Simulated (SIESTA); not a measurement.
Several settings converged on AlSb (F-43m, 2 atoms in the cell)

```yaml
crystal:
  lattice:
    - [0.00000, 3.06079, 3.06079]
    - [3.06079, 0.00000, 3.06079]
    - [3.06079, 3.06079, 0.00000]
  atoms:
    - { symbol: Al, position: [0.00000, 0.00000, 0.00000] }
    - { symbol: Sb, position: [0.25000, 0.25000, 0.25000] }
```

Base method: GGA PBE, numerical atomic orbitals DZP, PseudoDojo PBE standard norm-conserving potentials (rewritten from UPF to PSML) (SIESTA).

Base settings: XC.functional = GGA; XC.authors = PBE; potentials = PseudoDojo PBE standard; PAO.BasisSize = DZP; PAO.EnergyShift = 0.005 Ry; MeshCutoff = 350 Ry; kgrid.MonkhorstPack = 7 7 7; OccupationFunction = FD; ElectronicTemperature = 116.05 K; MaxSCFIterations = 150.

Core times come from one kind of shared machine, to one figure; runs under 30 s give none.

**The force threshold of a relaxation**

On AlSb (R3m, 2 atoms in the cell): one atom moved by 0.15 angstrom.

In this ladder: MD.TypeOfRun = FIRE; MD.Steps = 40. The threshold is tested on each component of the forces; the table gives the length of the largest force, which can lie above it.

The mesh stays at the base's, so the ladder's end is converged at best in this setting alone.

Only quantities that move along the ladder and can be compared are tabulated.

```csv
MD.MaxForceTol,free energy less the last step's (meV/atom),largest force left (eV/Å),relaxation steps,core time / last (rough)
0.2 eV/Ang,1.31,0.2198,3,0.2
0.1 eV/Ang,0.28,0.0985,8,0.5
0.05 eV/Ang,0.18,0.0809,15,0.8
0.03 eV/Ang,0.02,0.0291,17,0.9
0.02 eV/Ang,0.02,0.0291,17,1.0
0.01 eV/Ang,0.00,0.0007,18,1.0
0.005 eV/Ang,0.00,0.0007,18,1.0
0.002 eV/Ang,0.00,0.0007,18,1.0
0.001 eV/Ang,0.00,0.0007,18,1
```

Coarsest MD.MaxForceTol that holds the largest force left within 0.01 eV/Å of the last step, with all finer ones: 0.01 eV/Ang; the step before is off by 0.028 eV/Å.

Coarsest MD.MaxForceTol that holds the free energy within 0.5 meV/atom of the last step, with all finer ones: 0.1 eV/Ang; the step before is off by 1.3 meV/atom.

**The size of a vacancy's supercell**

On AlSb (F-43m, 4 atoms in the cell), and larger cells.

Steps: 2 x 1 x 1 supercell, one Sb atom taken out, nothing relaxed; 2 x 2 x 1 supercell, one Sb atom taken out, nothing relaxed; and so on, with the mesh thinned roughly in proportion. All runs are without spin polarisation, although taking out one Sb atom leaves an odd number of electrons.

Only quantities that move along the ladder and can be compared are tabulated.

| atoms | energy of the cell with the vacancy less the whole one (holds the removed atom on the program's zero: only its change counts) (eV) | core time / last (rough) |
|---|---|---|
| 4 | 2476.668 | 0.2 |
| 8 | 2477.034 | 0.3 |
| 16 | 2477.119 | 0.6 |
| 24 | 2477.394 | 1 |

Smallest size that holds the energy of the cell with the vacancy less the whole one (holds the removed atom on the program's zero: only its change counts) within 0.1 eV: not settled: the last two steps still differ by 0.28 eV, over half the tolerance, so the ladder does not show it.

On the base run: the starting cell has typed, rounded lattice constants, without a prior relaxation at this level. Its lattice was rescaled by up to half a per cent. Values carry the incompleteness of an atom-centred basis.
